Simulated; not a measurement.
Consider TiC in the rock salt structure (space group Fm-3m, No. 225; a = 4.333 Å; relaxed with 0.1 eV smearing). Axes: x, y, z lie along the cube axes.

The values are results of PBE, no spin-orbit coupling, earlier PAW set, not measurements.

Before the change:

| Item | Result |
|---|---|
| Pressure | 0.0 GPa |

The change: the cell is compressed by 1.73 % along z with no lateral relaxation, atoms relaxed at fixed cell.

How does this affect the energy relative to the base and pressure?

The energy rises by 5.2 meV/atom; the pressure (mean of the normal stresses, compression positive) goes from zero to 4.7 GPa.

The cells carry an imposed strain or load. Stability against distortions was not tested. All final runs are without spin polarisation.
